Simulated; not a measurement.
```
Ca
1.0
    3.91030     0.00000     0.00000
   -1.95515     3.38642     0.00000
    0.00000     0.00000    25.54198
Ca
8
Direct
  0.00000   0.00000   0.00000
  0.66667   0.33333   0.12500
  0.33333   0.66667   0.25000
  0.00000   0.00000   0.37500
  0.66667   0.33333   0.50000
  0.33333   0.66667   0.62500
  0.00000   0.00000   0.75000
  0.66667   0.33333   0.87500
```

These are PBE (plane waves to 420 eV, PAW) values and carry that method's errors. Spin–orbit coupling is left out. Its k-point mesh 27×27×6, Fermi–Dirac width 0.1 eV.

**Question.** Which polytype is this, and how does it compare with the cubic form?

**Answer.** Ca 8H (hcccccch), stacking ACBACBAC, hexagonality 25 %, space group P-3m1 (a stacking that need not occur in nature); +1 meV/atom against 3C, layer spacing over a = 0.8165, which is the ideal value taken over from the cubic form: the relaxation stopped without moving the cell, so it doesn't show how the stacking changes the spacing.
